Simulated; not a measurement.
## bcc Nb (0 0 1) on zinc-blende InSb (0 0 1) (film strained to the substrate, started from cuts of the bulks and a machine-learned relaxation; slabs In4Sb4 and Nb12, which can lie off the formulas)

A periodic stack without vacuum, bcc Nb (0 0 1) on zinc-blende InSb (0 0 1) (film strained to the substrate, started from cuts of the bulks and a machine-learned relaxation; slabs In4Sb4 and Nb12, which can lie off the formulas): substrate slab In4Sb4, film Nb12, surface cells [[1, 0], [1, 1]] and [[-1, 1], [-1, -1]], film strained by +0.2 and +0.2 %, outermost planes Sb/In and Nb/Nb as cut, which need not be the usual terminations and can put a slab off its formula.

The start was prepared with a machine-learned potential, and the result is one local minimum, with the in-plane cell held and forces under 0.04 eV/Å; the thin InSb slab has lost its zinc-blende form here: it ended as four planes that each hold both In and Sb, in place of alternating In and Sb planes. The contacts and heights below are those of this collapsed layer, not of zinc-blende InSb.

Computed with PBE (plane waves to 420 eV, PAW). Spin–orbit coupling is left out; the runs are not spin-polarised. Its k-point mesh 7×7×1, Fermi–Dirac width 0.05 eV.

- interface area: 22.0 Å²
- period: 20.05 Å
- heights between the nearest atoms of the two slabs at the two interfaces: 1.73 and 1.74 Å
- In–Nb contacts across the interfaces within 1.22 times the sum of covalent radii: 10, mean 3.11 Å
- Nb–Sb contacts across the interfaces within 1.22 times the sum of covalent radii: 10, mean 2.99 Å

```
InNb3Sb
1.0
    4.69336     0.00333     0.04702
    0.00019     4.68399    -0.30272
   -2.22892    -3.42213    20.29425
In Sb Nb
4 4 12
Cartesian
  1.88733  -0.14702   4.36924
  0.36613   2.01027   1.44393
  0.57513  -2.13872   9.93215
  1.58608   2.36239   6.91261
 -0.03007   2.20153   4.31157
  2.72709  -0.34204   1.45618
 -1.72327   0.21071   9.94789
  3.46812   0.01558   6.98102
  0.58616  -1.92226  13.39659
  2.93839   0.42284  13.28202
  0.61800   0.32678  11.70180
  2.94473  -2.01484  11.87238
  0.53305  -1.72451  16.72433
  2.88252   0.61733  16.59505
  0.56611   0.51693  14.84678
  2.91107  -1.82263  15.01806
  0.47899  -1.53121  19.86597
 -1.84504   0.80849  19.68275
  0.51503   0.71376  18.15798
 -1.83705  -1.62994  18.29306
```
